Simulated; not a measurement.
## Ge: biaxial strain +1.50 %, plane normal [001], relaxed out of plane

The reference is Ge in the diamond structure (space group Fd-3m, No. 227; a = 5.762 Å). Axes: x, y, z lie along the cube axes.

The change: tensile biaxial strain of 1.50 % in the plane normal to [001], as in epitaxy on a mismatched substrate; the out-of-plane cell vector and the atoms relax.

All numbers come from plane-wave PAW DFT at the PBE level (unnamed code 420 eV), no SOC. Settings: 14×14×14 k-points, 0.05 eV Fermi–Dirac smearing.

```csv
quantity,base,changed,shift
volume per atom,23.91 Å³,24.37 Å³,+0.46 Å³
space group,Fd-3m (No. 227),I4_1/amd (No. 141),–
shortest interatomic distance,2.495 Å,2.511 Å,+0.016 Å
energy relative to the base (free energy F),0 meV/atom,+3.7 meV/atom,+3.7 meV/atom
"pressure (mean of the normal stresses, compression positive)",0.0 GPa,-1.1 GPa,-1.1 GPa
band gap,zero,zero,–
out-of-plane strain (rough),–,-1.07 %,–
```

Cost of the whole job for the changed cell (relaxation, final SCF and bands): around 26 core-seconds (rough).

Without a gap, meshes like the base's 14×14×14 leave anisotropic stresses uncertain by several tenths of a GPa, and small strain energies with them. No phonon test of stability was made. The zero or small gap of Ge can change with the level of theory.
